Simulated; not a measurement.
A self-consistent single point of SrAlGeH (P1, 4 atoms in the cell) with the unnamed code.

Method: PBE0, default PAW files made with PBE (plane waves; the unnamed code).

```
SrAlGeH
1.0
    4.26579     0.00000     0.00000
   -2.13289     3.69428     0.00000
    0.00000     0.00000     4.96727
Sr Al Ge H
1 1 1 1
Direct
  0.33815   0.66924   0.00862
  0.99087   0.99673   0.45531
  0.67368   0.33365   0.55866
  0.99730   0.00038   0.10660
```

Reference input (self-consistent single point, DFT, HSE06, plane waves, default PAW files made with PBE): basis.ecutwfc = 420 eV; kpoints.mp_grid.grid = 5 5 4; hamiltonian.xc = hse06; hamiltonian.pseudopotentials = {kind: paw} (the program's default PAW files); scf.occupations.method = fixed. This run's input differs from it in these lines:

Unnamed-code input:
```diff
@@ -15,3 +15,3 @@
 hamiltonian:
-  xc: hse06
+  xc: pbe0
   pseudopotentials: { kind: paw }
```

Output, abridged:

```
   [... inner SCF lines left out ...]
SCF 1 stopped early in 4 iterations: F = -8394.558740 eV  dr2 = 3.93e-6
Functional: x = 0.75 pbe(κ = 0.804, μ = 0.2195149727645171) + 0.25 exact, c = pbe(β = 0.06672455060314922)
Exchange kernel: α = 0.2500, full range, Wigner–Seitz truncation, v(0) = 13580.6962 eV·Å³, q-mesh 5×5×4, nearest image of the exchange supercell L = 19.87 Å, …
SCF 2 stopped early in 6 iterations: F = -8398.564470 eV  dr2 = 4.20e-6
hybrid outer 1: dexx = +1.489e-2 eV, tail = 2.96e-5 eV
Exchange kernel: α = 0.2500, full range, Wigner–Seitz truncation, v(0) = 13580.6962 eV·Å³, q-mesh 5×5×4, nearest image of the exchange supercell L = 19.87 Å, …
SCF 3 converged in 7 iterations: F = -8398.564755 eV  dr2 = 7.72e-10
hybrid outer 2: dexx = +3.012e-6 eV, tail = 1.72e-8 eV, Δε = 3.11e-3 eV (about 8.09e-5 eV left of the loop's levels), ΔF = 2.66e-3 eV/Å (tail 5.14e-4)
hybrid SCF converged: 2 outer / 13 inner (+4 warm-up), last move |dexx| = 3.01e-6 eV, tail = 1.72e-8 eV
Stability not checked (fock_operator)
Free energy (F): -8398.564755 eV
Frozen-core exchange: fock
Internal energy: -8398.564755 eV  (E = F + TS)
E sigma→0 (E₀):  -8398.564755 eV
Fermi energy:    6.943333 eV
--- Forces (eV/Å), atoms counted from 1 ---
  atom   1  Sr    -0.08632159    -0.04783800    -0.14805823
  atom   2  Al     0.53060165     0.10954313     0.12466703
  atom   3  Ge    -0.49865195    -0.06376328     0.03225131
  atom   4  H      0.05436666     0.00204380    -0.00895924
--- Stress (GPa, compression-positive) ---
       -0.809095      -0.356772      -0.303278
       -0.356769      -0.859063      -0.000785
       -0.303278      -0.000792      -0.315882
  P = ⅓ Tr σ = -0.6613 GPa (-6.613 kbar)
  The stress holds the Pulay correction. Without it, at fixed plane waves, as pw.x and ABINIT print it: P = -0.7064 GPa
```

The run converged, with 17 iterations in all over 3 SCF loops. Against the reference run the pressure goes from -0.55 to -0.66 GPa, the largest force hardly changes (0.554 to 0.556 eV/Å) and the gap on the mesh goes from 1.224 to 1.835 eV.

The starting cell comes from a database of computed structures (which also holds hypothetical and non-ambient phases and stackings), without a prior relaxation at this level. Its atoms were displaced at random from the sites of space group no. 156. The unnamed code's pressure includes its estimate of the finite-basis (Pulay) stress.

Cost on one core of a shared machine: roughly 5 min.
